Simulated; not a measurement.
# Ag2O: response to strain

The reference is Ag₂O (space group Pn-3m, No. 224; a = 4.812 Å). Axes: x, y, z lie along the cube axes.

Strains are applied to the cell and any free atomic positions relax; under biaxial strain the out-of-plane vector relaxes too.

Computed with DFT with PBE, PAW potentials and a 420 eV plane-wave cutoff, spin-orbit coupling left out.

Notes on the quantities. pressure: mean of the normal stresses, compression positive; energy relative to the base: free energy F.

```tsv
variant	pressure	shortest interatomic distance	energy relative to the base
base	0.0 GPa	2.084 Å	0 meV/atom
biaxial strain +0.50 %, plane normal [111], relaxed out of plane	0.0 GPa	2.082 Å	0.0 meV/atom
biaxial strain +1.00 %, plane normal [111], relaxed out of plane	-0.1 GPa	2.081 Å	+0.1 meV/atom
biaxial strain +1.50 %, plane normal [111], relaxed out of plane	-0.1 GPa	2.079 Å	+0.2 meV/atom
biaxial strain +2.00 %, plane normal [111], relaxed out of plane	-0.2 GPa	2.078 Å	+0.5 meV/atom
biaxial strain +2.50 %, plane normal [111], relaxed out of plane	-0.3 GPa	2.077 Å	+0.9 meV/atom
```

A case with no gap was solved on a k-mesh chosen for an insulator, which is coarse for it. No phonon test of stability was made. No Hubbard U is applied, and correlation can decide whether such a compound is a metal. The final runs are not spin-polarised.
